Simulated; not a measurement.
O on the 1x1 (100) surface of rock-salt TiC (cut with top plane C + Ti), one in a 2x2 cell, energies for each (37.6 Å²). Energies are against ½ O2(g), without zero-point or thermal terms; each row is named by its start.

Host crystal: rock-salt TiC, a metal or without a clear band gap (PBE).

The numbers are results of PBE (plane waves to 420 eV, PAW), not measurements.

Model: 33-atom slab, 6.6 Å thick at the start under the adsorbate (thin: gaps and levels are the slab's own), 5x5x1 mesh, Fermi-Dirac 0.1 eV, dipole correction, 16 atoms held, the rest relaxed; each run keeps the symmetry of its start, so O can't leave its axis or mirror plane, a row may be a saddle, and the threefold C-Ti-Ti site beside the C atom wasn't tried; spin where the adsorbate may keep a moment, no spin-orbit, no U, no dispersion correction.

A negative adsorption energy means that the adsorbate is more stable on the surface than in its reference. Starts that drift may end in the same place. Heights count from the host atoms within 0.3 Å of the top one.

```csv
starting site,E_ads (eV),height (Å),nearest host atom (Å),bonded to,Δ work function (eV),lateral drift (Å),moment (μB)
top C (the adsorbate paired with a surface C atom),-1.93,1.28,C 1.32,C + 4 Ti,0.33,0.0,0.0
top Ti,0.05,1.92,Ti 1.68,Ti,2.27,0.0,0.0
hollow C-C-Ti-Ti,-0.97,1.13,C 1.91,2 Ti,0.22,0.0,–
bridge C-Ti (span 2.2 Å) (the adsorbate paired with a surface C atom),-2.13,1.26,C 1.35,C + Ti,0.24,0.5,–
```
